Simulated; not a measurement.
Start of a relaxation of (LaN)6/(ScAs)10 rock salt (001) superlattice on LaN (ScAs strained in the plane to match LaN):

```
CELL_PARAMETERS angstrom
      3.75491     0.00000     0.00000
      0.00000     3.75491     0.00000
      0.00000     0.00000    43.91573
ATOMIC_POSITIONS crystal
  La 0.00000 0.00000 0.00000
  N  0.50000 0.50000 0.00000
  La 0.50000 0.50000 0.06045
  N  0.00000 0.00000 0.06045
  La 0.00000 0.00000 0.12090
  N  0.50000 0.50000 0.12090
  La 0.50000 0.50000 0.18134
  N  0.00000 0.00000 0.18134
  La 0.00000 0.00000 0.24179
  N  0.50000 0.50000 0.24179
  La 0.50000 0.50000 0.30224
  N  0.00000 0.00000 0.30224
  Sc 0.00000 0.00000 0.36433
  As 0.50000 0.50000 0.36433
  Sc 0.50000 0.50000 0.42806
  As 0.00000 0.00000 0.42806
  Sc 0.00000 0.00000 0.49179
  As 0.50000 0.50000 0.49179
  Sc 0.50000 0.50000 0.55552
  As 0.00000 0.00000 0.55552
  Sc 0.00000 0.00000 0.61925
  As 0.50000 0.50000 0.61925
  Sc 0.50000 0.50000 0.68298
  As 0.00000 0.00000 0.68298
  Sc 0.00000 0.00000 0.74672
  As 0.50000 0.50000 0.74672
  Sc 0.50000 0.50000 0.81045
  As 0.00000 0.00000 0.81045
  Sc 0.00000 0.00000 0.87418
  As 0.50000 0.50000 0.87418
  Sc 0.50000 0.50000 0.93791
  As 0.00000 0.00000 0.93791
```

Computed with PBE (plane waves to 420 eV, PAW). No spin–orbit coupling. Its k-point mesh 10×10×1, Fermi–Dirac width 0.05 eV.

Held fixed: cell quantities a, b, angles; free forces relaxed under 0.02 eV/Å.

### Question
What does it relax into, and how much energy is released?

### Answer
The energy falls by 0.890 eV, and the end has space group P4/nmm, which the start had and the run cannot lower.

```
CELL_PARAMETERS angstrom
      3.75491     0.00000     0.00000
      0.00000     3.75491     0.00000
      0.00000     0.00000    43.88138
ATOMIC_POSITIONS crystal
  La 0.00000 0.00000 0.00106
  N  0.50000 0.50000 0.99418
  La 0.50000 0.50000 0.06216
  N  0.00000 0.00000 0.05965
  La 0.00000 0.00000 0.12131
  N  0.50000 0.50000 0.11990
  La 0.50000 0.50000 0.18093
  N  0.00000 0.00000 0.18234
  La 0.00000 0.00000 0.24008
  N  0.50000 0.50000 0.24258
  La 0.50000 0.50000 0.30118
  N  0.00000 0.00000 0.30806
  Sc 0.00000 0.00000 0.35718
  As 0.50000 0.50000 0.36856
  Sc 0.50000 0.50000 0.43003
  As 0.00000 0.00000 0.42868
  Sc 0.00000 0.00000 0.49229
  As 0.50000 0.50000 0.49348
  Sc 0.50000 0.50000 0.55636
  As 0.00000 0.00000 0.55613
  Sc 0.00000 0.00000 0.61943
  As 0.50000 0.50000 0.61957
  Sc 0.50000 0.50000 0.68281
  As 0.00000 0.00000 0.68267
  Sc 0.00000 0.00000 0.74588
  As 0.50000 0.50000 0.74611
  Sc 0.50000 0.50000 0.80994
  As 0.00000 0.00000 0.80876
  Sc 0.00000 0.00000 0.87221
  As 0.50000 0.50000 0.87355
  Sc 0.50000 0.50000 0.94505
  As 0.00000 0.00000 0.93368
```
